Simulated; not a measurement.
Stackings of close-packed AlAs layers, whether or not another structure of AlAs lies lower:

A. AlAs, stacking ACBACBCABC
B. AlAs, stacking ACBCBCBCBABABABACACAC
C. AlAs, stacking ACBABCBC

Method: PBE (plane waves to 420 eV, PAW). Scalar-relativistic, without spin–orbit coupling; PBE gaps are too small against experiment.

Order them by energy over the cubic form, lowest first.

A (0.9 meV/atom), C (2.5 meV/atom), B (4.7 meV/atom)
